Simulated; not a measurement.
## KI under a change: biaxial strain +1.50 %, plane normal [001], relaxed out of plane

Consider KI in the rock salt structure (space group Fm-3m, No. 225; a = 7.1824 Å). Axes: x, y, z lie along the cube axes.

It is then changed as follows: biaxial strain +1.50 %, plane normal [001], relaxed out of plane (Cartesian); in-plane vectors clamped, the third vector and the atoms free.

Computed with plane-wave PAW DFT at the PBE level (unnamed code 420 eV), spin-orbit coupling left out. k-mesh 8×8×8 (Γ-centred); smearing 0.05 eV (Fermi–Dirac).

```json
[
 {"quantity": "volume per atom", "base": "46.32 Å³", "changed": "47.49 Å³", "shift": "+1.17 Å³"},
 {"quantity": "shortest interatomic distance", "base": "3.591 Å", "changed": "3.574 Å", "shift": "-0.017 Å"},
 {"quantity": "energy relative to the base (free energy F)", "base": "0 meV/atom", "changed": "+1.6 meV/atom", "shift": "+1.6 meV/atom"},
 {"quantity": "pressure (mean of the normal stresses, compression positive)", "base": "0.00 GPa", "changed": "-0.24 GPa", "shift": "-0.24 GPa"},
 {"quantity": "band gap", "base": "3.86 eV", "changed": "3.80 eV", "shift": "-0.055 eV"},
 {"quantity": "gap character", "base": "direct at Γ", "changed": "direct at Γ", "shift": "–"},
 {"quantity": "electron mass", "base": "0.34 mₑ (at Γ)", "changed": "0.34 mₑ (at Γ)", "shift": "–"},
 {"quantity": "valley order (the lowest conduction-band minima on the path, energy above the VBM, named in the base's zone)", "base": "Γ 3.86 eV; X along ⟨100⟩ 5.02 eV", "changed": "Γ 3.80 eV; X along [001] 5.04 eV; X along [100] 5.05 eV", "shift": "–"},
 {"quantity": "out-of-plane strain", "base": "–", "changed": "-0.48 %", "shift": "–"},
 {"quantity": "ratio −ε⊥/ε∥", "base": "–", "changed": "0.32", "shift": "–"},
 {"quantity": "mean in-plane stress (compression positive)", "base": "–", "changed": "-0.4 GPa", "shift": "–"}
]
```

Cost of the whole job for the changed cell (relaxation, final SCF and bands): around 40 core-seconds (rough).

Spin-orbit coupling, missing from the scalar runs, can matter with I. Effective masses come from finite differences of ±0.01 Å⁻¹. Whether these cells are dynamically stable was not tested. k-point labels follow each cell's own Brillouin zone.
